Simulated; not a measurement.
Starting geometry of a relaxation of a model of amorphous Al28O45Sb2, as a machine-learned potential (CHGNet) left it. It is a model cell: composition and starting density were chosen by hand, and all elements were melted together.

```
CELL_PARAMETERS angstrom
      9.47373     0.00000     0.00000
      0.00000     9.47373     0.00000
      0.00000     0.00000     9.47373
ATOMIC_POSITIONS crystal
  Al 0.00157 0.23092 0.84355
  Al 0.88629 0.55317 0.72576
  Al 0.57155 0.97980 0.04148
  Al 0.66168 0.46895 0.49353
  Al 0.13029 0.72732 0.50066
  Al 0.76763 0.20013 0.61577
  Al 0.33649 0.96844 0.80715
  Al 0.37208 0.49290 0.41188
  Al 0.40298 0.65349 0.69407
  Al 0.11632 0.04065 0.60321
  Al 0.62547 0.71870 0.25448
  Al 0.34883 0.24177 0.99470
  Al 0.55078 0.28597 0.20799
  Al 0.83746 0.77972 0.99288
  Al 0.41188 0.22447 0.62570
  Al 0.13755 0.53839 0.16487
  Al 0.41028 0.53999 0.04108
  Al 0.82430 0.74280 0.48376
  Al 0.56913 0.42959 0.80079
  Al 0.13937 0.73323 0.89491
  Al 0.07599 0.03294 0.01784
  Al 0.29273 0.08696 0.32036
  Al 0.21405 0.43618 0.83347
  Al 0.65254 0.86401 0.73692
  Al 0.61955 0.02417 0.45220
  Al 0.06388 0.87492 0.26163
  Al 0.33579 0.76997 0.21278
  Al 0.80077 0.48698 0.05417
  O  0.31118 0.64614 0.51488
  O  0.53247 0.38716 0.37504
  O  0.37164 0.33226 0.80524
  O  0.28154 0.89938 0.33257
  O  0.24810 0.43260 0.02443
  O  0.96116 0.14169 0.67768
  O  0.50526 0.84080 0.14720
  O  0.95475 0.69032 0.86999
  O  0.48145 0.58811 0.87532
  O  0.23032 0.61603 0.77995
  O  0.30069 0.36243 0.54499
  O  0.74823 0.16465 0.42447
  O  0.97090 0.86801 0.08990
  O  0.66936 0.85738 0.38451
  O  0.12629 0.04689 0.19603
  O  0.25070 0.68491 0.05720
  O  0.69874 0.89243 0.92152
  O  0.44320 0.60764 0.23885
  O  0.91232 0.13732 0.97896
  O  0.45928 0.83746 0.73397
  O  0.59384 0.26264 0.68879
  O  0.14904 0.86274 0.62993
  O  0.97531 0.49113 0.10379
  O  0.75494 0.47097 0.86571
  O  0.73817 0.35296 0.17539
  O  0.28328 0.09575 0.68381
  O  0.16730 0.18643 0.93375
  O  0.75617 0.72597 0.66471
  O  0.96321 0.85773 0.41690
  O  0.14552 0.14291 0.44350
  O  0.97939 0.62216 0.56208
  O  0.37564 0.19558 0.18871
  O  0.13605 0.69355 0.28917
  O  0.18438 0.91327 0.90679
  O  0.80948 0.39732 0.59081
  O  0.50625 0.37052 0.04122
  O  0.03323 0.40771 0.78776
  O  0.44914 0.10798 0.45826
  O  0.53787 0.53000 0.62653
  O  0.43992 0.06531 0.93659
  O  0.68744 0.01374 0.63241
  O  0.73536 0.66296 0.10209
  O  0.72445 0.60796 0.38530
  O  0.21236 0.43311 0.30968
  O  0.64362 0.10669 0.16418
  Sb 0.84503 0.17270 0.21383
  Sb 0.09847 0.35181 0.47406
```

Computed with PBE, scalar-relativistic without spin-orbit coupling (plane waves to 420 eV, PAW). Sampling: the zone centre alone; Fermi-Dirac width 0.02 eV; no spin polarisation. The cell may change its shape at fixed volume.

Neighbours within Al-Al 2.66 Å, Al-O 2.22 Å, Al-Sb 2.86 Å, O-O 1.58 Å, O-Sb 2.46 Å, Sb-Sb 3.25 Å count as bonded. Two cations that share two anions don't count as bonded, nor two that share one unless they lie closer than Al-Al 2.59 Å, Al-Sb 2.78 Å, Sb-Sb 2.97 Å.

### Question
What does the relaxation do?

### Answer
The energy falls by 12 meV/atom in 14 steps, and the largest force component goes from 0.34 to 0.028 eV/Å. The calculation finished and met its thresholds. Stress components of up to 2.7 GPa stay. Mean coordination at one set of cut-offs (metal atoms count anions alone where O, N, F or Cl are present): Al 4.68 to 4.54, O 3.07 to 2.98, Sb 3.50 to 3.50.

### Question
Which 12 atoms move most, and how (Å, apart from the cell's own change and a common shift)?

### Answer

| atom | dx | dy | dz |
|---|---|---|---|
| O44 | -0.38 | 0.28 | 0.24 |
| O61 | -0.42 | -0.05 | 0.26 |
| Al7 | -0.27 | -0.16 | -0.33 |
| O57 | 0.10 | 0.36 | 0.24 |
| Al10 | -0.24 | -0.15 | -0.28 |
| O33 | 0.05 | 0.30 | 0.09 |
| Al17 | 0.22 | -0.17 | 0.09 |
| Al8 | 0.01 | -0.13 | 0.25 |
| O46 | 0.13 | 0.17 | -0.18 |
| Al27 | 0.16 | 0.13 | -0.16 |
| O50 | 0.22 | 0.03 | -0.01 |
| Al12 | 0.07 | -0.19 | -0.09 |
